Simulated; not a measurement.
Base system: AlAs in the zinc blende structure (space group F-43m, No. 216; a = 5.675 Å). Axes: x, y, z lie along the cube axes.

Calculations: PBEsol, no spin-orbit coupling.

Now apply this change: a pure shear with ε_xz = ε_zx = -0.0212; the atoms relax in the strained cell.

**Question.** Predict the stress tensor and what it implies for the stiffness.

**Answer.** Stress of the strained cell less that of the base (GPa, compression positive):
```
   0.05    0.00    2.18
   0.00   -0.04    0.00
   2.18    0.00    0.05
```

Then −Δσ/γ with γ = 2ε = -0.0424 gives secant stiffness values (nonlinear terms included at this strain): C55 ≈ 52 GPa.

As a check, the harmonic strain energy −½ V₀ Δσ:ε is 6.6 meV/atom; the computed energy rise is 6.6 meV/atom.

No phonon test of stability was made.
